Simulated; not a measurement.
CsPbCl3: response to strain

Consider CsPbCl$_{3}$ in the cubic perovskite structure (space group Pm-3m, No. 221).

```
CsPbCl3
1.0
    5.61875     0.00000     0.00000
    0.00000     5.61875     0.00000
    0.00000     0.00000     5.61875
Cs Pb Cl
1 1 3
Cartesian
  0.00000   0.00000   0.00000
  2.80938   2.80938   2.80938
  2.80938   0.00000   2.80938
  0.00000   2.80938   2.80938
  2.80938   2.80938   0.00000
```

Cartesian axes are those of the cell as printed.

Strains are applied to the cell and any free atomic positions relax.

Level of theory: PBEsol, PAW, cutoff 420 eV, without spin-orbit coupling.

Notes on the quantities. pressure: mean of the normal stresses, compression positive; energy relative to the base: free energy F.

```csv
case,hole mass,pressure,band gap,energy relative to the base,volume per atom
base,0.17 mₑ (at R),0.00 GPa,1.83 eV,0 meV/atom,35.48 Å³
uniaxial strain ε_zz = −3.00 %,"0.14 mₑ along z, 0.17 mₑ across (at R)",0.88 GPa,1.60 eV,+6.6 meV/atom,34.41 Å³
uniaxial strain ε_zz = −2.40 %,"0.15 mₑ along z, 0.17 mₑ across (at R)",0.68 GPa,1.65 eV,+4.1 meV/atom,34.63 Å³
uniaxial strain ε_zz = −1.80 %,"0.15 mₑ along z, 0.17 mₑ across (at R)",0.49 GPa,1.70 eV,+2.3 meV/atom,34.84 Å³
uniaxial strain ε_zz = −1.20 %,"0.16 mₑ along z, 0.17 mₑ across (at R)",0.32 GPa,1.75 eV,+1.0 meV/atom,35.05 Å³
uniaxial strain ε_zz = −0.60 %,0.17 mₑ (at R),0.15 GPa,1.79 eV,+0.2 meV/atom,35.26 Å³
```

Spin-orbit coupling, missing from the scalar runs, can matter with Pb. Masses are band curvatures over ±0.01 Å⁻¹ around the edge. Whether these cells are dynamically stable was not tested. Many cubic perovskites are stable only at high temperature; tilts and polar distortions were not tested. This is not the structure that CsPbCl3 has at room temperature and ambient pressure.
